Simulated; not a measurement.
## HfO2 with two functionals, 4 layers

Base system: HfO₂ in the fluorite structure (space group Fm-3m, No. 225; a = 5.098 Å). Axes: x, y, z lie along the cube axes.

(Cell as relaxed with PBE.)

Levels (PAW, earlier PAW set): PBE (420 eV, without spin-orbit coupling); r2SCAN (500 eV, without spin-orbit coupling).

Each level relaxes its own structure.

```csv
base,PBE,r2SCAN
volume per atom,11.04 Å³,10.79 Å³
lattice parameter a,5.098 Å,5.059 Å
band gap,3.75 eV,4.30 eV
```

Modification: a free-standing slab of 4 layers (12 atoms, 3 a layer) is cut normal to [111], with 15 Å of vacuum and the in-plane cell held at bulk.

| quantity | PBE | r2SCAN |
|---|---|---|
| excess energy per area of both faces (slab less bulk energy over the cell's area: twice a surface energy) | 1.74 J/m² | (withheld) |
| band gap | 4.02 eV | (withheld) |
| shift of the gap caused by the change | +0.28 eV | (withheld) |
| shortest interatomic distance | 2.145 Å | (withheld) |
| gap character | direct at M | (withheld) |

What does r2SCAN give?


- excess energy per area of both faces (slab less bulk energy over the cell's area: twice a surface energy), r2SCAN: 2.19 J/m²
- band gap, r2SCAN: 4.58 eV
- shift of the gap caused by the change, r2SCAN: +0.28 eV
- shortest interatomic distance, r2SCAN: 2.131 Å
- gap character, r2SCAN: direct at M

PBE's excess energy per area of both faces lies 0.45 J/m² below r2SCAN's; PBE's band gap lies 0.56 eV below r2SCAN's; PBE's shortest interatomic distance lies 0.014 Å above r2SCAN's (0.6 %); the two agree on the shift of the gap caused by the change and gap character. Neither level is exact; r2SCAN is the comparison here, not a measurement.

The excess energy carries the mismatch between the slab's and the bulk's meshes. Spin-orbit coupling, missing from the scalar runs, can matter with Hf. Stability against distortions was not tested. This is not the structure that HfO2 has at room temperature and ambient pressure. Labels are those of the standard path for the cell's own space group.
